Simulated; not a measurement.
Base system: PbF2 in the fluorite structure (space group Fm-3m, No. 225).

```xyz
3
Lattice="0.0000 3.0004 3.0004 3.0004 0.0000 3.0004 3.0004 3.0004 0.0000" Properties=species:S:1:pos:R:3 pbc="T T T"
Pb     0.0000     0.0000     0.0000
F      1.5002     1.5002     1.5002
F      4.5006     4.5006     4.5006
```

Cartesian axes are those of the cell as printed.

The values are results of PBE (PAW; 420 eV plane waves; no spin-orbit coupling), not measurements.

It is then changed as follows: every lattice vector is shortened by 1.00 %, atoms relaxed at fixed cell.

**Question.** Predict the stress tensor and what it implies for the stiffness.

**Answer.** Stress of the strained cell less that of the base (GPa, compression positive):
```
   2.16    0.00    0.00
   0.00    2.16    0.00
   0.00    0.00    2.16
```

Then B = −ΔP/(ΔV/V₀) with ΔV/V₀ = -0.0297 gives secant stiffness values (nonlinear terms included at this strain): B ≈ 73 GPa.

Whether these cells are dynamically stable was not tested.
